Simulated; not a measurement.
## AlB2-type NbB₂: c axis length by level of theory

No measured value is used here.

```
level (code)           value (Å)
---------------------  ---------
LDA               3.272
PBE               3.325
PBE-D4            3.279
r²SCAN-D4         3.304
r²SCAN+rVV10      3.314
```

The program's density-functional and Hartree–Fock values are scalar-relativistic unless marked +SOC, with PAW data made under PBE.

The program is a first-principles code.
